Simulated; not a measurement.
Data:

```xyz
1
Lattice="-1.9370 1.9370 2.2193 1.9370 -1.9370 2.2193 1.9370 1.9370 -2.2193" Properties=species:S:1:pos:R:3 pbc="T T T"
Na     0.0000     0.0000     0.0000
```

The numbers are results of LDA, DFPT electron-phonon coupling, linearised Boltzmann equation (plane waves, PAW, scalar-relativistic), not measurements. Condition of this run: functional LDA. How the cell was made: relaxed with this functional, without spin-orbit coupling.

Task: What phonon-limited resistivity does this give at 273 K?

Result: 3.0 μΩ·cm.

Task: How long is the mean free path there?

Result: 44 nm, weighted by the current that each state carries. Wires not much wider than this gain resistivity from their walls.

A metal at this level (no band gap). Only scattering by harmonic phonons is included (no impurities, grain boundaries, electron-electron scattering or thermal expansion). Spin-orbit coupling is left out. The run warned that the eigensolver left some states short of its tolerance. Halving the electron mesh (20x20x20) moves the resistivity by up to 9 % at 273 K, the mean free path by up to 9 %. Smearing 0.20 eV; phonons on a 5x5x5 q mesh, which this run doesn't test.

Na (I4/mmm) is not the form stable at room temperature and pressure; it is a metastable, high-pressure, high- or low-temperature or hypothetical form.
